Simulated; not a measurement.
**V: alloy series**

Start from V in the bcc (W type) structure (space group Im-3m, No. 229).

```xyz
1
Lattice="-1.4795 1.4795 1.4795 1.4795 -1.4795 1.4795 1.4795 1.4795 -1.4795" Properties=species:S:1:pos:R:3 pbc="T T T"
V      0.0000     0.0000     0.0000
```

The other end (x = 1) is Sc in the bcc (W type) structure (space group Im-3m, No. 229; the high-temperature phase of Sc, which is hcp at ambient conditions): 23.87 Å³/atom, gap zero.

Sc replaces a fraction x of V; each row is one arrangement (x, atoms in the cell, starting space group or random), fully relaxed.

Calculations: plane-wave PAW DFT at the PBEsol level (unnamed code 420 eV), without spin-orbit coupling, earlier PAW set.

Notes on the quantities. mixing energy: to 0.01 eV only: unlike meshes or grids; against bcc V and bcc Sc, not the ambient hcp Sc.

```csv
change,volume per atom,mixing energy
base,12.95 Å³,–
"x(Sc) = 0.25, 4 atoms, P4/mmm",14.83 Å³,___
"x(Sc) = 0.5, 4 atoms, Fd-3m",17.02 Å³,+0.31 eV/atom
"x(Sc) = 0.5, 4 atoms, P2_1/m",17.58 Å³,+0.19 eV/atom
"x(Sc) = 0.667, 3 atoms, I4/mmm",20.51 Å³,___
"x(Sc) = 0.75, 4 atoms, P4/mmm",21.31 Å³,___
```

Question: Complete the table.

Answer: 
- x(Sc) = 0.25, 4 atoms, P4/mmm, mixing energy: +0.33 eV/atom
- x(Sc) = 0.667, 3 atoms, I4/mmm, mixing energy: +0.15 eV/atom
- x(Sc) = 0.75, 4 atoms, P4/mmm, mixing energy: +0.13 eV/atom

Other magnetic orders, which the real material may have, were not ruled out. Each cell is one ordered arrangement of few atoms, which overstates ordering effects compared with a random alloy. Whether these cells are dynamically stable was not tested. Starting moments died away, wholly or in part, for x(Sc) = 0.25, 4 atoms, P4/mmm, the base, x(Sc) = 0.5, 4 atoms, Fd-3m and x(Sc) = 0.5, 4 atoms, P2_1/m; another magnetic solution may exist. Spin-polarised in the final run: Sc2V and Sc3V; the other runs are not. Sc has a high density of states at the Fermi level and may be magnetic at this level.
